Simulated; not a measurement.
Take PtS2 in the CdI2 type structure (space group P-3m1, No. 164; a = 3.560 Å, c = 4.382 Å; layered; relaxed with 0.1 eV smearing) as the base. Axes: x lies along a and z along c of the hexagonal cell.

Level of theory: DFT with PBEsol-D3(BJ), PAW potentials and a 420 eV plane-wave cutoff, without spin-orbit coupling. This level pulls the layers much closer together than in real PtS2 and makes the crystal a metal, where the real one is a semiconductor, so the response below is that of this compressed stacking.

Before the change:

```
Quantity    Value
--------  -------
Pressure  0.0 GPa
```

Now apply this change: tensile biaxial strain of 0.50 % in the plane normal to [001], as in epitaxy on a mismatched substrate; the out-of-plane cell vector and the atoms relax.

What does the calculation give for the out-of-plane strain and pressure after the change?

The out-of-plane strain amounts to -0.55 %; the pressure (mean of the normal stresses, compression positive) goes from zero to -1.0 GPa.

Stability against distortions was not tested. All final runs are without spin polarisation.
